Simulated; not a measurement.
By PBEsol, the system below comes out a metal.

Consider the following.

```
CELL_PARAMETERS angstrom
      3.12729     0.00000     0.00000
      0.00000     3.12729     0.00000
      1.56364    -1.56364     2.21132
ATOMIC_POSITIONS crystal
  Ta 0.50000 0.50000 0.00000
  N  0.00000 0.00000 0.00000
```

Space group of this cell: Fm-3m, rock salt. The cell is taken as given; by PBEsol its mean pressure is -10.7 GPa.

The current runs along the normal of the first two printed vectors, the (001) plane. All runs by the program, plane waves and PAW, without spin-orbit coupling; the base is PBEsol.

```json
[
 {"run": "base", "mean pressure (GPa)": "-10.7", "G/A, both spins (10¹⁵ S/m²)": "1.47"},
 {"run": "all lengths scaled by 0.98", "mean pressure (GPa)": "10.8", "G/A, both spins (10¹⁵ S/m²)": "…"},
 {"run": "all lengths scaled by 1.02", "mean pressure (GPa)": "-26.6", "G/A, both spins (10¹⁵ S/m²)": "…"},
 {"run": "lengths across the current scaled by 0.98, ions clamped", "mean pressure (GPa)": "3.4", "G/A, both spins (10¹⁵ S/m²)": "1.49"},
 {"run": "lengths across the current scaled by 1.02, ions clamped", "mean pressure (GPa)": "-21.5", "G/A, both spins (10¹⁵ S/m²)": "1.48"},
 {"run": "lengths along the current scaled by 0.97, ions clamped", "mean pressure (GPa)": "0.2", "G/A, both spins (10¹⁵ S/m²)": "1.56"},
 {"run": "lengths along the current scaled by 1.03, ions clamped", "mean pressure (GPa)": "-18.5", "G/A, both spins (10¹⁵ S/m²)": "…"}
]
```

Q: Fill in the missing entries.

A: 
- all lengths scaled by 0.98, G/A, both spins (10¹⁵ S/m²): 1.53
- all lengths scaled by 1.02, G/A, both spins (10¹⁵ S/m²): 1.43
- lengths along the current scaled by 1.03, ions clamped, G/A, both spins (10¹⁵ S/m²): 1.46
